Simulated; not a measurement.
### Question
Name crystals whose resistivity at 300 K lies between 11.4 and 17.9 μΩ·cm and whose logarithmic mean phonon energy (weighted by the electron-phonon coupling, not a plain mean over modes) lies between 18.8 and 29 meV, by PBEsol, DFPT electron-phonon coupling, linearised Boltzmann equation run with an electronic-structure code.

### Answer
Many crystals can fit; among those computed here:
- ZrSi (Cmcm): 12.1 μΩ·cm, 25 meV
- ZrH2 (I4/mmm): 12.4 μΩ·cm, 22 meV
- VPt (P4/mmm): 12.0 μΩ·cm, 21 meV
- TaC (Fm-3m): 15.0 μΩ·cm, 23 meV
- LuH$_{2}$ (Fm-3m): 11.7 μΩ·cm, 25 meV

Metals; harmonic phonons alone scatter; means over directions. Halving the electron mesh moves these values by up to 7 %; q meshes are mostly untested. Some of the runs warned that the eigensolver left states short of its tolerance. Spin-orbit coupling is left out.

Formula and space group known from diffraction (Crystallography Open Database), not checked to be the room-temperature form: LuH2 (Fm-3m), VPt (P4/mmm), ZrH2 (I4/mmm), ZrSi (Cmcm). Treated as nonmagnetic (a ferromagnetic start lost its moment, other orders weren't tried): VPt (P4/mmm). The missing spin-orbit coupling matters most for LuH2 (Fm-3m), TaC (Fm-3m), VPt (P4/mmm).
